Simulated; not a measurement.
# What biaxial strain +2.50 %, plane normal [001], relaxed out of plane does to CaS

Consider CaS in the rock salt structure (space group Fm-3m, No. 225; a = 5.633 Å). Axes: x, y, z lie along the cube axes.

Perturbation: biaxial strain +2.50 %, plane normal [001], relaxed out of plane (Cartesian); in-plane vectors clamped, the third vector and the atoms free.

The values are results of PBEsol, PAW, 420 eV (scalar-relativistic without spin-orbit coupling), not measurements. Settings: 10×10×10 k-points, 0.05 eV Fermi–Dirac smearing.

The volume per atom goes up by 0.941 Å³ (22.34 Å³ → 23.29 Å³) and the space group becomes I4/mmm (No. 139) (base: Fm-3m (No. 225)). The energy rises by 12 meV/atom and the pressure (mean of the normal stresses, compression positive) goes from zero to -2.18 GPa. The band gap goes up by 0.07 eV, from 2.16 eV to 2.23 eV and the gap character amounts to indirect, Γ → M. The smallest direct gap rises by 0.02 eV to 3.02 eV and the electron mass becomes 1.4 mₑ along k, 0.31 mₑ across (at M) (base: 1.4 mₑ along k, 0.29 mₑ across (at X)). The hole mass amounts to 0.22 mₑ out of plane, 1.2 mₑ in plane (at Γ) and the valence-band top at Γ (three highest levels, from the VBM) goes from 0.00, 0.00, 0.00 eV to 0.00, -0.02, -0.02 eV. The out-of-plane strain comes out as -0.81 % and the ratio −ε⊥/ε∥ is 0.32. The mean in-plane stress (compression positive) comes out as -3.3 GPa.

Final structure (turned so that z lies along the plane normal):

```xyz
2
Lattice="4.0829 0.0000 0.0000 0.0000 4.0829 0.0000 2.0414 -2.0414 2.7937" Properties=species:S:1:pos:R:3 pbc="T T T"
Ca     0.0000     0.0000     0.0000
S      2.0414     2.0414     0.0000
```

Cost of the whole job for the changed cell (relaxation, final SCF and bands): about 22 core-seconds (a rough figure).

Effective masses come from finite differences of ±0.01 Å⁻¹. Along k means along the line from Γ to the band edge. Whether these cells are dynamically stable was not tested. k-point labels follow each cell's own Brillouin zone.
